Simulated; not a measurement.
Start of a relaxation of PtS2 on PtS2 on PtS2 on PtS2 (PtS2 octahedral (1T); facing atoms over hollows or bridges):

```xyz
12
Lattice="3.5413 0.0000 0.0000 -1.7707 3.0669 0.0000 0.0000 0.0000 37.1400" Properties=species:S:1:pos:R:3 pbc="T T T"
S      1.7707     1.0223     9.0000
Pt     0.0000     0.0000    10.2300
S      0.0000     2.0446    11.4600
S      0.0000     0.0000    14.5600
Pt     1.7707     1.0223    15.7900
S      0.0000     2.0446    17.0200
S      1.7707     1.0223    20.1200
Pt     0.0000     0.0000    21.3500
S      0.0000     2.0446    22.5800
S      0.0000     0.0000    25.6800
Pt     1.7707     1.0223    26.9100
S      0.0000     2.0446    28.1400
```

Computed with PBE+D3(BJ) (plane waves to 420 eV, PAW). Spin–orbit coupling is left out. Its k-point mesh 9×9×1, Fermi–Dirac width 0.01 eV. A dipole correction is on.

Held fixed: the whole cell; free forces relaxed under 0.012 eV/Å.

Q: What does it relax into, and how much energy is released?

A: The energy falls by 0.116 eV, and the end has space group P3m1, which the start had and the run cannot lower; the largest move of an atom within the cell is 0.651 Å (S3).

```xyz
12
Lattice="3.5413 0.0000 0.0000 -1.7707 3.0669 0.0000 0.0000 0.0000 37.1400" Properties=species:S:1:pos:R:3 pbc="T T T"
S      1.7707     1.0223     9.6321
Pt     0.0000     0.0000    10.8766
S      0.0000     2.0446    12.1112
S      0.0000     0.0000    14.7770
Pt     1.7707     1.0223    16.0077
S      0.0000     2.0446    17.2457
S      1.7707     1.0223    19.8985
Pt     0.0000     0.0000    21.1289
S      0.0000     2.0446    22.3675
S      0.0000     0.0000    25.0305
Pt     1.7707     1.0223    26.2590
S      0.0000     2.0446    27.5052
```
